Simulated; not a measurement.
A bare Ir wire along [100], 9 atoms a period, relaxed period 3.575 Å, atoms relaxed at each strain.

```csv
strain,energy (meV a period),axial force (nN)
-0.015,+17.2,-1.01
+0.015,+20.3,+1.20
```

Level of theory: PBE (plane waves to 420 eV, PAW). Mesh 1×1×16. No spin polarisation, so a magnetic state wasn't tested. One-dimensional cell, images about 11 Å apart. An idealised model, cut from the bulk lattice. Symmetry and one short period hold its shape; lower forms weren't sought. Values not marked SOC lack spin–orbit coupling. Buckling under compression is shut out by symmetry and the short period. Energies are free energies at a Fermi–Dirac width of 0.05 eV, from the unstrained cell.

Largest distance between nuclei across the axis 5.3 Å.

Problem. Work out the axial stiffness dF/dε in two ways, and what it means for a modulus.

Solution. From the forces: (+1.20 − (-1.01))/0.030 = 73.7 nN. From the energies: (E₊ + E₋)/(ε² c) = 0.0375 eV/(0.015² × 3.575 Å) = 46.62 eV/Å = 74.7 nN. The two agree to within 2 %. A modulus needs an area, which is a convention at this size: a disc as wide as the nuclei (5.3 Å) gives 334 GPa, one 2.5 Å wider 154 GPa.
